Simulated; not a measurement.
## What S → Cl does to BeS

Take BeS in the zinc blende structure (space group F-43m, No. 216; a = 4.869 Å) as the base.

The change: Cl takes the place of S on all its sites; the structure is relaxed again.

All numbers come from r2SCAN, spin-orbit coupling left out. Γ-centred 15×15×15 mesh, Fermi–Dirac width 0.05 eV, for the changed cell.

```yaml
volume_per_atom: 18.72 Å³ (base 14.42 Å³)
density: 1.97 g/cm³ (base 2.36 g/cm³)
space_group: F-43m (No. 216) (base F-43m (No. 216))
band_gap: zero (base 3.59 eV)
magnetic_state: ferromagnetic, 0.68 μB per formula unit in total, much of it outside the site spheres (sensitive to the mesh) (base not spin-polarised)
largest_site_moment: 0.22 μB (base 0.00 μB)
```

The magnetic state is the one reached from the starting moments; another order may lie lower, and small cells can't hold many antiferromagnetic ones. BeCl in this structure is a hypothetical crystal, and no phonon test of stability was made.
